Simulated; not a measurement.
Abridged output:

```
Relaxation: its limit of steps is 50 (relax.max_steps)
Pseudopotential: Fe, paw, valence charge 16
Pseudopotential: B, paw, valence charge 3
Crystal: 10 atoms, lattice volume = 67.413 Å³
Basis set: ecut = 420 eV, 1313 PW (Γ), exchange–correlation on 60×72×48 points (8 copies of the dense FFT grid, shifted against one another)
Bands: 38, of which v1, the nominal top of the filled ones, is band 28 counted from 1 (27 counted from 0)
Symmetry: 8 space group operations
k-points: 200 of 1008
Functional: x = pbesol(κ = 0.804, μ = 0.12345679012345678), c = pbesol(β = 0.046)
SCF iter   1: F=—  HF=-10121.176903 eV  |F-HF|=—  |Δ(HF+E_count)|=         —  Δρ=2.43e-2  dr2=2.96e-1  ethr=1.77e-3  ⟨swp⟩=6.0  Hψ=31874  notcnv=0  defer=137
SCF iter   2: F=—  HF=-10121.125697 eV  |F-HF|=—  |Δ(HF+E_count)|=   5.12e-2  Δρ=1.17e-2  dr2=9.37e-2  ethr=5.28e-4  ⟨swp⟩=2.0  Hψ=10122  notcnv=0  defer=475
SCF 1 converged in 7 iterations: F = -10121.103232 eV  dr2 = 9.38e-8
relax step   1: F+E_penalty+E_count = -10121.10323234 eV  Δ(F+E_penalty+E_count) = +0.000e0 eV  max|allowed force component| = 4.271e-1 eV/Å  Δτ_max = 0.0000 Å  P = +15.078 GPa  Ω = 67.413 Å³  fix = [a, b, gamma]  reactions: a +15.891, b +28.581 GPa  (7 SCF iters, dr2 threshold 1.00e-7 eV, accepted)
[... steps on the carried basis left out ...]
relax step   8: F+E_penalty+E_count = -10121.13426036 eV  Δ(F+E_penalty+E_count) = +3.657e-6 eV  max|allowed force component| = 1.196e-5 eV/Å  Δτ_max = 0.0000 Å  P = +12.704 GPa  Ω = 67.779 Å³  energy of the carried Pulay correction = -3.751e-6 eV  fix = [a, b, gamma]  reactions: a +13.065, b +25.047 GPa  (6 SCF iters, dr2 threshold 5.87e-10 eV, accepted)
Crystal: 10 atoms, lattice volume = 67.779 Å³
SCF iter   1: F=—  HF=-10121.134256 eV  |F-HF|=—  |Δ(HF+E_count)|=         —  Δρ=6.97e-7  dr2=1.27e-10  ethr=1.30e-7  ⟨swp⟩=3.0  Hψ=52422  notcnv=0
SCF iter   2: F=—  HF=-10121.134263 eV  |F-HF|=—  |Δ(HF+E_count)|=   7.54e-6  Δρ=4.18e-7  dr2=4.32e-11  ethr=1.00e-12  ⟨swp⟩=3.3  Hψ=18532  notcnv=0
SCF 9 converged in 8 iterations: F = -10121.134263 eV  dr2 = 1.75e-14
SCF converged after 8 iterations
Free energy (F): -10121.134263 eV
Internal energy: -10121.110536 eV  (E = F + TS)
E sigma→0 (E₀):  -10121.122400 eV
Entropy (-TS):   -0.023727 eV (-2.373 meV/atom)
[...]
  atom   7  B      0.00000774     0.00000292     0.00000000
  atom   8  B     -0.00000774    -0.00000292     0.00000000
  atom   9  B      0.00000774    -0.00000292     0.00000000
  atom  10  B     -0.00000774     0.00000292     0.00000000
--- Stress (GPa, compression-positive) ---
       13.064899       0.000000       0.000000
        0.000000      25.046516       0.000000
        0.000000       0.000000       0.000045
  P = ⅓ Tr σ = 12.7038 GPa (127.038 kbar)
--- Relaxed structure (7 steps of the walk, 6 accepted, 2 SCFs on fresh bases) ---
  cell:  # Å, volume = 67.7793 Å³
    - [4.3467999814, 0.0, 0.0]
    - [0.0, 5.1212403692, 0.0]
    - [0.0, 0.0, 3.0447565527592317]
  atoms:
    - { symbol: Fe, position: [0.5, -2.22747135357157e-20, 0.0] }
    - { symbol: Fe, position: [-1.9954029209990175e-19, 0.49999999999999994, 0.49999999999999994] }
    - { symbol: B, position: [0.1640097888124908, 0.8715088154762671, 0.49999999999999994] }
    - { symbol: B, position: [0.8359902111875092, 0.12849118452373284, 0.49999999999999994] }
    - { symbol: B, position: [0.6640097888124908, 0.6284911845237328, 0.0] }
    - { symbol: B, position: [0.33599021118750916, 0.37150881547626713, 0.0] }
    - { symbol: B, position: [0.7437559157799164, 0.8128545678815019, 0.49999999999999994] }
    - { symbol: B, position: [0.2562440842200835, 0.187145432118498, 0.49999999999999994] }
    - { symbol: B, position: [0.24375591577991654, 0.687145432118498, 0.0] }
    - { symbol: B, position: [0.7562440842200836, 0.312854567881502, 0.0] }
```

What was computed, and what are the main results?

FeB₄ (space group Pnnm, No. 58), 10 atoms in the cell, with DFT with PBEsol, PAW potentials and a 420 eV plane-wave cutoff, no spin-orbit coupling. The last SCF converged to F = -10121.134263 eV, or -1012.1134 eV per atom, with a and b held fixed at 2.65% in-plane compression while c and the atoms relaxed. The stress is therefore not hydrostatic: 13.06 GPa along a, 25.05 GPa along b and about zero along c, with a mean of 12.70 GPa. The total energy compares only with runs of the same code, potentials and settings.

The k-mesh was 9×8×14, and convergence with it was not tested. No symmetry-breaking start was tried, so stability is untested. Run without spin polarisation: FeB4.

Keys are those of the program.
